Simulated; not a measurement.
The parent structure is Si in the diamond structure (space group Fd-3m, No. 227; a = 5.434 Å). Axes: x, y, z lie along the cube axes.

Perturbation: the cell is compressed by 0.77 % along y with no lateral relaxation, atoms relaxed at fixed cell.

Levels (PAW): PBEsol (420 eV, no SOC); r2SCAN (500 eV, no SOC); HSE06 (420 eV, spin-orbit coupling left out).

At the geometry relaxed with PBEsol, these levels gave the following band gaps, in shuffled order: (a) 0.66 eV, (b) 0.37 eV, (c) 1.03 eV.

Task: Match each gap to its level.

Result: (a) r2SCAN; (b) PBEsol; (c) HSE06.

Single points use the geometry relaxed with PBEsol. HSE06 was sampled on its mesh, a few special points and the semilocal edge points, so its gap is an upper bound. The cells carry an imposed strain or load. No phonon test of stability was made.
